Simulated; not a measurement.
TiC (rock salt; ideal stoichiometry), crystal, 64 atoms, under several static pressures. Level of theory: PBE (plane waves, PAW). Every row comes from its own trajectory. k-points: one point, (1/4, 1/4, 1/4); no spin polarisation or spin-orbit coupling. On one frame of each DFT run, denser k-meshes moved the pressure by -0.27 to -0.27 GPa and the forces by up to 0.11 eV/Å rms. Block errors of the runs stay below 1 K and reach ±0.02 GPa; they miss slow fluctuations and the cell's size. Runs that failed, or whose walks weren't shown free of jumps between electronic states, aren't listed.

| P (GPa) | T (K) | V (Å³/atom) | first peak of g(C-Ti) (Å) |
|---|---|---|---|
| -0.22 | 288 | 10.264 | 2.17 |
| 2.09 | 293 | 10.168 | 2.16 |
| 6.84 | 296 | 9.985 | 2.15 |

Question: Estimate the isothermal bulk modulus between neighbouring rows, and say how it changes with pressure.

Answer: B = −ΔP/Δln V: 250 GPa between -0.2 and 2.1 GPa; 260 GPa between 2.1 and 6.8 GPa. It rises with pressure: the crystal stiffens as it is compressed. The pressures' statistical errors are some 0.02 GPa; the larger shift from the single k-point is nearly the same wherever it was checked, so it mostly cancels in ΔP.
